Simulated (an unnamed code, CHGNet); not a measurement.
For Ti2Ga (P6₃/mmc, No. 194), the machine-learned potential CHGNet 0.3.0 (trained on PBE and PBE+U data) gives:

- lattice constant a = 4.563 Å
- lattice parameter c = 5.431 Å

Question: What does r²SCAN (unnamed code, PAW) give for the same quantities?

Answer: 
- lattice constant a: 4.506 Å (shrinks by 1.2 %)
- lattice parameter c: 5.451 Å (rises by 0.4 %)

Changes are worked out from the printed values.

Unless a cell is named, each level is at its own relaxed cell (CHGNet 0.3.0 16.32, r²SCAN 15.98 Å³/atom).

The crystal itself was run without spin with r²SCAN; a magnetic state was not tried in these runs.

The unnamed code's density-functional and Hartree–Fock values are scalar-relativistic unless marked +SOC, with PAW data made under PBE.
